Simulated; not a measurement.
# LiNbSe2: pressure series

The reference is LiNbSe$_{2}$ (space group P6_3/mmc, No. 194; a = 3.5293 Å, c = 13.6084 Å; a cell from a computed database, its experimental status unchecked).

Cell and atoms are relaxed at each pressure.

Method: PBE, no SOC.

| variant | band gap | volume per atom |
|---|---|---|
| base | 0.60 eV | 18.35 Å³ |
| pressure −2 GPa | 0.59 eV | 18.96 Å³ |
| pressure −1 GPa | 0.60 eV | 18.64 Å³ |
| pressure 3 GPa | 0.61 eV | 17.61 Å³ |
| pressure 7 GPa | 0.61 eV | 16.83 Å³ |
| pressure 15 GPa | 0.59 eV | 15.69 Å³ |
| pressure 30 GPa | 0.53 eV | 14.28 Å³ |
| pressure 50 GPa | 0.40 eV | 13.05 Å³ |
| pressure 75 GPa | 0.24 eV | 12.01 Å³ |
| pressure 100 GPa | 0.07 eV | 11.25 Å³ |

Load acts through the strain it causes; cell and atoms are relaxed under it. No phonon test of stability was made. No other phases were tried under pressure. A zero or small gap of LiNbSe2 under pressure 75 GPa and LiNbSe2 under pressure 100 GPa can be the functional's error rather than a property of the material.
